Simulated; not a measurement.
Functionals compared on H on the 1x1 (110) surface of zinc-blende GaP (cut with top plane Ga + P), one in a 2x1 cell, started at the site 'hollow Ga-Ga-P-P', in the program (plane waves, PAW). The structure was relaxed with PBE; the other rows are single points on it, each with its references at the same level. Cutoff 420 eV (500 eV for r2SCAN). The points keep PBE's geometry, so the relaxation of a polaron and the settling of charge on one site are left out.

Host crystal: zinc-blende GaP, with a band gap (PBE, scalar-relativistic without spin-orbit coupling).

Set-up: 21 atoms, 8.2 Å thick at the start under the adsorbate (thin: gaps and levels are the slab's own); mesh 3x4x1; 0.01 eV smearing; dipole correction on; 8 atoms held, the rest relaxed; start symmetry kept, larger cells not searched; spin-polarised, ending with about 0.8 μB a cell, a value that depends on the mesh; orders that need a larger cell were not tried, no spin-orbit, no U, no dispersion correction. The slab shows no gap over 0.04 eV on its mesh. At the end it is bonded to P. In PBE it is, or lies within 0.03 eV of, the lowest of the starts that converged. These notes are the PBE run's. RPBE: The program's check for a lower electronic state was not made. r2SCAN: The program's check for a lower electronic state was not made. Adsorption energies are against ½ H2(g). A negative adsorption energy means that the adsorbate is more stable on the surface than in its reference.

| functional | adsorption energy (eV) | work function of the top face (eV) | rough cost of the single point |
|---|---|---|---|
| PBE | 0.60 | 3.57 | – |
| RPBE | 0.70 | 3.50 | around 4 core-minutes (rough) |
| r2SCAN | [?] | [?] | around 7 core-minutes (rough) |

### Question
Complete the blanks.

### Answer

- r2SCAN, adsorption energy (eV): 0.61
- r2SCAN, work function of the top face (eV): 3.76

The program is a quantum-chemistry and plane-wave code.
